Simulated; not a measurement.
End structure of monolayer 1T ZrS2 under +4 % biaxial strain:

```yaml
crystal:
  lattice:
    - [3.83296, 0.00000, 0.00000]
    - [-1.91648, 3.31944, 0.00000]
    - [0.00000, 0.00000, 22.00000]
  atoms:
    - { symbol: Zr, position: [0.00000, 0.00000, 0.50000] }
    - { symbol: S, position: [0.33333, 0.66667, 0.56254] }
    - { symbol: S, position: [0.66667, 0.33333, 0.43746] }
```

Model: 3-atom slab, 12x12x1 mesh, Fermi-Dirac 0.025 eV, dipole correction, all atoms relaxed; start symmetry kept, larger cells not searched; no spin, no spin-orbit, no U.

Problem. What is the computed highest filled level below the top vacuum level (PBE)?

Solution. 6.67 eV

Problem. What gap of the slab on its k-mesh does PBE give?

Solution. 1.60 eV
